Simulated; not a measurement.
RuIn₃ (P4₂/mnm, No. 136, 16 atoms in the cell; start mp-672326) was calculated with r²SCAN (PAW).

Settings: plane-wave cutoff 560 eV, 6×6×6 k mesh, Fermi–Dirac smearing 0.01 eV, no spin polarisation, scalar-relativistic PAW data made under PBE.

Cell (relaxed with PBEsol):

```cif
data_In12Ru4
_chemical_formula_sum 'In12 Ru4'
_space_group_name_H-M_alt 'P 1'
_space_group_IT_number 1
_cell_length_a 6.98276
_cell_length_b 6.98276
_cell_length_c 7.23400
_cell_angle_alpha 90.000
_cell_angle_beta 90.000
_cell_angle_gamma 90.000
loop_
_space_group_symop_operation_xyz
  'x, y, z'
loop_
_atom_site_label
_atom_site_type_symbol
_atom_site_fract_x
_atom_site_fract_y
_atom_site_fract_z
_atom_site_occupancy
In1 In 0.50000 0.50000 0.25001 1
In2 In 0.50000 0.50000 0.74999 1
In3 In 0.00000 0.00000 0.75001 1
In4 In 0.00000 0.00000 0.24999 1
In5 In 0.84374 0.65626 0.98738 1
In6 In 0.65626 0.15626 0.01262 1
In7 In 0.15626 0.34374 0.98738 1
In8 In 0.34374 0.84374 0.01262 1
In9 In 0.65626 0.15626 0.48738 1
In10 In 0.84374 0.65626 0.51262 1
In11 In 0.34374 0.84374 0.48738 1
In12 In 0.15626 0.34374 0.51262 1
Ru1 Ru 0.34611 0.15389 0.25000 1
Ru2 Ru 0.15389 0.65389 0.75000 1
Ru3 Ru 0.65389 0.84611 0.25000 1
Ru4 Ru 0.84611 0.34611 0.75000 1
```

**Question.** Give the computed band gap, smallest direct gap on the k points sampled and Γ–Γ gap.

**Answer.** 
- band gap: 0.32 eV
- smallest direct gap on the k points sampled: 0.78 eV
- Γ–Γ gap: 1.15 eV

Note: cell and atoms aren't relaxed at this level (largest force component 0.10 eV/Å, pressure 1.9 GPa).

Spin–orbit coupling is not included.

The computed numbers hold no vibrational or temperature effects.

A start named mp-… is a Materials Project structure, which need not be a measured phase.

The program is an electronic-structure code.
